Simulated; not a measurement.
zinc blende GaN, (001) cell, strained to GaN -1.0% (GaN held in this type, which need not be the stable form; held in plane at the lattice of GaN strained by -1 %): strain -1.00 and -1.00 % in plane, +1.01 % along the normal after relaxing.

```
CELL_PARAMETERS angstrom
      3.18417     0.00000     0.00000
      0.00000     3.18417     0.00000
      0.00000     0.00000     4.59457
ATOMIC_POSITIONS crystal
  Ga 0.00000 0.00000 0.00000
  N  0.50000 0.00000 0.25000
  Ga 0.50000 0.50000 0.50000
  N  0.00000 0.50000 0.75000
```

Values marked by level come from PBE (plane waves to 420 eV, PAW); r2SCAN (plane waves to 500 eV, PAW); PBE with spin-orbit coupling (plane waves to 420 eV, PAW); HSE06 (plane waves to 420 eV, PAW); HSE06 with spin-orbit coupling (plane waves to 420 eV, PAW). Geometries and values that name no level are of the first. Values not marked SOC have no spin–orbit coupling; PBE gaps are too small against experiment. Its k-point mesh 10×10×7, Fermi–Dirac width 0.01 eV. HSE06 ran on meshes of its own (6×6×4, 5×5×4); its edges and gaps are taken over the mesh and over extra points off it, mostly where PBE has its edges.

All levels ran on one geometry.

```csv
level,mesh,gap (eV),valence edge over the mean potential (eV),conduction edge (eV)
PBE,10×10×7,1.57,4.23,5.80
r2SCAN,10×10×7,1.98,3.96,5.93
HSE06,6×6×4,___,___,___
PBE+SOC,10×10×7,1.57,4.24,5.80
HSE06+SOC,5×5×4,___,___,___
```

Question: What belongs in the gaps?

Answer: 
- HSE06, gap (eV): 2.79
- HSE06, valence edge over the mean potential (eV): 3.41
- HSE06, conduction edge (eV): 6.21
- HSE06+SOC, gap (eV): 2.79
- HSE06+SOC, valence edge over the mean potential (eV): 3.42
- HSE06+SOC, conduction edge (eV): 6.21
